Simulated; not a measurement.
# What I on a Cl site, symmetric start does to AgCl

The reference is a 16-atom supercell of AgCl in the rock salt structure (space group Fm-3m, No. 225; a = 5.4484 Å) at its relaxed geometry.

The change: a neutral I on a Cl site, symmetric start, atoms relaxed at fixed cell.

Computed with PBEsol (plane waves to 420 eV, PAW, no spin-orbit coupling), earlier PAW set. Settings: 4×4×4 k-points, 0.01 eV Fermi–Dirac smearing.

The pressure goes from zero to 2.6 GPa and the energy gained by relaxation amounts to 0.13 eV.

AgCl is closed-shell and non-magnetic, and I is isovalent with Cl. The cell is small, so the values are those of an ordered compound at a high defect concentration; dilute-limit values will differ. The defect started on the symmetric site and kept its symmetry, so it may sit on a saddle. Seeded moments were not kept for I on a Cl site. The defect cell is spin-polarised and ends with 0.0 μB.

The program is a quantum-chemistry and plane-wave code.
